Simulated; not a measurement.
Migration barriers of interstitials in oxides: PBE bands (plane waves to 420 eV, PAW, climbing-image NEB) beside r2SCAN single points (500 eV) at the PBE geometries. Forward barriers of single hops from the lowest site run, static nuclei, no finite-size correction. The rows are a random draw from the bands that converged and passed our checks of state and shape. Saddle orders were checked for a part of the study's bands only and are not shown. Charge states are imposed. The barriers are at Γ only and not converged with k-points: in row 4 the end lies 0.35 eV over the start at Γ, against 0.41 eV on the densest mesh.

```json
[
 {"Defect": "interstitial O in quartz-type GeO2, charge -2", "Route": "O moves farthest", "Hop (Å), direction in the unit cell": "2.17 along (0.08, -0.08, -0.36)", "End over start, densest mesh run (eV)": "0.00", "Cell and PBE mesh": "72 sites, Γ", "r2SCAN k-points": "same mesh", "PBE (eV)": "0.44"},
 {"Defect": "interstitial Cu in spinel MgAl2O4, charge +1", "Route": "Cu moves farthest", "Hop (Å), direction in the unit cell": "1.80 along (0.00, -0.16, -0.16)", "End over start, densest mesh run (eV)": "0.00", "Cell and PBE mesh": "56 sites, Γ", "r2SCAN k-points": "same mesh", "PBE (eV)": "0.20"},
 {"Defect": "interstitial Li in wurtzite BeO, charge +1", "Route": "Li moves farthest", "Hop (Å), direction in the unit cell": "2.20 along (0.00, 0.00, -0.50)", "End over start, densest mesh run (eV)": "0.00", "Cell and PBE mesh": "72 sites, Γ", "r2SCAN k-points": "same mesh", "PBE (eV)": "1.53"},
 {"Defect": "interstitial F in spinel MgAl2O4, charge -1", "Route": "F moves farthest", "Hop (Å), direction in the unit cell": "1.05 along (0.07, -0.11, 0.00)", "End over start, densest mesh run (eV)": "0.41", "Cell and PBE mesh": "56 sites, Γ", "r2SCAN k-points": "same mesh", "PBE (eV)": "0.43"},
 {"Defect": "interstitial Li in spinel MgAl2O4, charge +1", "Route": "Li moves farthest", "Hop (Å), direction in the unit cell": "2.86 along (0.00, -0.25, -0.25)", "End over start, densest mesh run (eV)": "0.00", "Cell and PBE mesh": "56 sites, Γ", "r2SCAN k-points": "same mesh", "PBE (eV)": "0.51"},
 {"Defect": "interstitial Li in quartz-type GeO2, charge +1", "Route": "Li moves farthest", "Hop (Å), direction in the unit cell": "1.64 along (-0.25, -0.28, -0.16)", "End over start, densest mesh run (eV)": "0.20", "Cell and PBE mesh": "72 sites, Γ", "r2SCAN k-points": "same mesh", "PBE (eV)": "0.24"},
 {"Defect": "interstitial Cu in spinel MgAl2O4, charge +1", "Route": "Cu moves farthest", "Hop (Å), direction in the unit cell": "1.10 along (0.00, -0.10, 0.10)", "End over start, densest mesh run (eV)": "0.00", "Cell and PBE mesh": "56 sites, Γ", "r2SCAN k-points": "same mesh", "PBE (eV)": "0.19"},
 {"Defect": "interstitial Cu in spinel MgAl2O4, charge +1", "Route": "Cu moves farthest", "Hop (Å), direction in the unit cell": "2.11 along (0.00, -0.25, -0.06)", "End over start, densest mesh run (eV)": "0.00", "Cell and PBE mesh": "56 sites, Γ", "r2SCAN k-points": "same mesh", "PBE (eV)": "0.20"}
]
```

Question: What does r2SCAN give for each row, and how does it differ from PBE over these rows?

Answer: In the order of the rows: 0.38, 0.19, 1.58, 0.49, 0.51, 0.27, 0.19, 0.19 eV. Against PBE it lies higher in 3 of 8 rows and lower in 1 (differences of 0.03 eV or more). The mean difference is +0.01 eV (median 0.00) and the mean size 0.03 eV; the largest, 0.06 eV in size, are in row 1 (r2SCAN lower) and row 4 (r2SCAN higher).
